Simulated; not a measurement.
**A computed series for BaSnO3: response to strain**

The parent structure is BaSnO3 in the cubic perovskite structure (space group Pm-3m, No. 221).

```
BaSnO3
1.0
    4.12186     0.00000     0.00000
    0.00000     4.12186     0.00000
    0.00000     0.00000     4.12186
Ba Sn O
1 1 3
Direct
  0.00000   0.00000   0.00000
  0.50000   0.50000   0.50000
  0.00000   0.50000   0.50000
  0.50000   0.50000   0.00000
  0.50000   0.00000   0.50000
```

Cartesian axes are those of the cell as printed.

Strains are applied to the cell and any free atomic positions relax; under biaxial strain the out-of-plane vector relaxes too.

Levels (PAW): PBEsol (420 eV, scalar-relativistic without spin-orbit coupling); r2SCAN (500 eV, spin-orbit coupling left out); HSE06 (420 eV, no spin-orbit coupling).

Band gaps by level, all at the geometries relaxed with PBEsol:

```tsv
case	PBEsol	r2SCAN	HSE06
base	0.86 eV	1.65 eV	2.60 eV
biaxial strain +1.43 %, plane normal [001], relaxed out of plane	0.60 eV	1.39 eV	2.32 eV
biaxial strain +2.45 %, plane normal [001], relaxed out of plane	0.43 eV	1.20 eV	2.13 eV
isotropic strain −1.47 %	1.42 eV	2.25 eV	3.23 eV
```

Single points use the geometry relaxed with PBEsol. HSE06 gaps are upper bounds (no full band path). Whether these cells are dynamically stable was not tested.
